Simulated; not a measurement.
Consider PbTe in the rock salt structure (space group Fm-3m, No. 225; a = 6.569 Å). Axes: x, y, z lie along the cube axes.

Calculations: PBE, no SOC.

Before the change:

| Property | Value |
|---|---|
| Electron mass | 0.31 mₑ along k, 0.11 mₑ across (at L) |

One thing is altered: tensile biaxial strain of 2.08 % in the plane normal to [111], as in epitaxy on a mismatched substrate; the out-of-plane cell vector and the atoms relax.

Problem. What does the calculation give for the ratio −ε⊥/ε∥ after the change?

Solution. The ratio −ε⊥/ε∥ is 1.02.

Problem. Estimate the effect on the electron mass.

Solution. The electron mass becomes 0.36 mₑ along k, 0.11 mₑ across (at L) (base: 0.31 mₑ along k, 0.11 mₑ across (at L)).

Spin-orbit coupling, missing from the scalar runs, can matter with Pb and Te. The levels and masses belong to the bands next to the band gap. Masses are band curvatures over ±0.01 Å⁻¹ around the edge. Along k means along the line from Γ to the band edge. No phonon test of stability was made.
